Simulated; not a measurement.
Consider AlSb in the zinc blende structure (space group F-43m, No. 216; a = 6.2255 Å). Axes: x, y, z lie along the cube axes.

It is then changed as follows: a pure shear with ε_yz = ε_zy = 0.0120; the atoms relax in the strained cell.

Levels (PAW): PBE (420 eV, no spin-orbit coupling); r2SCAN (500 eV, no spin-orbit coupling); HSE06 (420 eV, no SOC); PBE+SOC (420 eV, noncollinear with spin-orbit coupling).

One geometry, relaxed with PBE, under each level:

The valence-band top lists the three highest levels at Γ (Kramers pairs under SOC), from the VBM.

```tsv
level	band gap	lowest conduction level above the VBM at special points	valence-band top at Γ	electron mass	pressure
PBE	1.05 eV	R 1.05 eV; X 1.12 eV; Γ 1.17 eV; T 1.21 eV	0.00, -0.10, -0.18 eV	1.6 mₑ along k, 0.11 mₑ across (at R)	0.00 GPa
r2SCAN	1.37 eV	R 1.41 eV; X 1.37 eV; Γ 1.72 eV; T 1.46 eV	–	–	-1.22 GPa
HSE06	1.65 eV	R 1.66 eV; X 1.65 eV; Γ 1.92 eV	–	–	–
PBE+SOC	0.88 eV	R 0.88 eV; X 0.95 eV; Γ 1.00 eV; T 1.04 eV	0.00, -0.11, -0.73 eV	1.6 mₑ along k, 0.11 mₑ across (at R)	0.00 GPa
```

Single points use the geometry relaxed with PBE. Their cutoffs differ, which shifts pressures a little. HSE06 was sampled on its mesh, a few special points and the semilocal edge points, so its gap is an upper bound. The spin-orbit shifts are approximate. With Sb present, leaving out spin-orbit coupling can change the band edges. Effective masses come from finite differences of ±0.01 Å⁻¹. Along k means along the line from Γ to the band edge. Whether these cells are dynamically stable was not tested. k-point labels follow each cell's own Brillouin zone.
